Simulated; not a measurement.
Consider NiSi (space group P2_13, No. 198; non-magnetic; a cell from a computed database, its experimental status unchecked).

```yaml
crystal:
  lattice:
    - [4.46807, 0.00000, 0.00000]
    - [0.00000, 4.46807, 0.00000]
    - [0.00000, 0.00000, 4.46807]
  atoms:
    - { symbol: Si, position: [0.65354, 0.15354, 0.34646] }
    - { symbol: Si, position: [0.84646, 0.84646, 0.84646] }
    - { symbol: Si, position: [0.15354, 0.34646, 0.65354] }
    - { symbol: Si, position: [0.34646, 0.65354, 0.15354] }
    - { symbol: Ni, position: [0.35096, 0.85096, 0.64904] }
    - { symbol: Ni, position: [0.14904, 0.14904, 0.14904] }
    - { symbol: Ni, position: [0.85096, 0.64904, 0.35096] }
    - { symbol: Ni, position: [0.64904, 0.35096, 0.85096] }
```

Computed with Kohn–Sham DFT with the PBEsol functional, run with PAW and 420 eV plane waves, no spin-orbit coupling.

For the base:

The lattice parameter a is 4.468 Å. The band gap is zero.

One thing is altered: full substitution Ni → V; the structure is relaxed again.

Tabulated Pauling electronegativity and covalent radius: Ni 1.91, 1.24 Å; V 1.63, 1.53 Å.

Problem. Estimate the effect on the lattice parameter a.

Solution. The lattice parameter a increases by 0.2255 Å (4.468 Å → 4.694 Å).

Problem. Predict the new band gap.

Solution. The band gap stays zero.

No phonon test of stability was made. As relaxed here, VSi is a hypothetical phase, not in the database extracts checked. Starting moments died away, wholly or in part, for Ni → V and the base; another magnetic solution may exist. The final runs are not spin-polarised.
